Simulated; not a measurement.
Given:

```yaml
crystal:
  lattice:
    - [2.48760, 0.00000, 0.00000]
    - [0.00000, 2.48760, 0.00000]
    - [1.24380, -1.24380, 1.79222]
  atoms:
    - { symbol: C, position: [0.00000, 0.00000, 0.00000] }
    - { symbol: C, position: [0.75000, 0.75000, 0.50000] }
```

No spin polarisation.

Level of theory: PBE (PAW; 420 eV plane waves; without spin-orbit coupling). k-mesh 16×16×16 (Γ-centred); smearing 0.05 eV (Fermi–Dirac).

Task: What band gap does the calculation give?

Result: 3.94 eV.

Task: Estimate the pressure (mean of the normal stresses, compression positive).

Result: 12.12 GPa.

Task: What smallest direct gap does the calculation give?

Result: 5.48 eV.

The cells carry an imposed strain or load. Whether these cells are dynamically stable was not tested. The cell was made from C in the diamond structure (space group Fd-3m, No. 227) by this change: biaxial strain −1.50 %, plane normal [001], relaxed out of plane.
